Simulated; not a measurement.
Take Mg₂Sn (space group Fm-3m, No. 225) as the base.

```
Mg2Sn
1.0
    0.00000     3.38086     3.38086
    3.38086     0.00000     3.38086
    3.38086     3.38086     0.00000
Sn Mg
1 2
Direct
  0.00000   0.00000   0.00000
  0.25000   0.25000   0.25000
  0.75000   0.75000   0.75000
```

All numbers come from r2SCAN/PAW, no spin-orbit coupling.

Base values:

| Item | Result |
|---|---|
| Smallest direct gap | 2.01 eV |
| Lattice parameter a | 6.762 Å |
| Electron mass | 1.0 mₑ along k, 0.14 mₑ across (at X) |

One thing is altered: every Sn is replaced by Si, then cell and atoms are relaxed.

**Question.** Estimate the effect on the smallest direct gap, lattice parameter a and electron mass.

**Answer.** The smallest direct gap grows by 0.47 eV, from 2.01 eV to 2.48 eV; the lattice parameter a shrinks by 0.4235 Å (6.762 Å → 6.338 Å); the electron mass changes from 1.0 mₑ along k, 0.14 mₑ across (at X) to 0.56 mₑ along k, 0.19 mₑ across (at X).

Masses are band curvatures over ±0.01 Å⁻¹ around the edge. Along k means along the line from Γ to the band edge. No phonon test of stability was made.
